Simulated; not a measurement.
A geometry from early in the relaxation of a constructed model of the (111) surface of fcc Al, a layer of Re in place of the third plane (bottom of the slab: a bare face, its two planes held).

```xyz
6
Lattice="2.8581 0.0000 0.0000 -1.4290 2.4752 0.0000 0.0000 0.0000 28.5000" Properties=species:S:1:pos:R:3 pbc="T T T"
Al     0.0000     1.6501     8.2359
Al     1.4290     0.8251    10.5696
Al     0.0000     0.0000    12.9032
Re     0.0000     1.6501    15.4168
Al     1.4290     0.8251    17.9304
Al     0.0000     0.0000    20.2641
```

Slab: 6 atoms, 12.0 Å thick at the start with caps and adatoms (thin: gaps and levels are the slab's own); k 15x15x1, smearing 0.1 eV, dipole-corrected; one frame; symmetry of the start imposed; no spin, no spin-orbit, no U.

### Question
Which of the free atoms feel forces over three tenths of the largest with PBE, and what are they? Held atoms (counted from 1): 1, 2.

### Answer


```csv
atom,Fx (eV/Å),Fy,Fz
Al5,0.00,0.00,-1.44
Al3,0.00,0.00,1.35
```
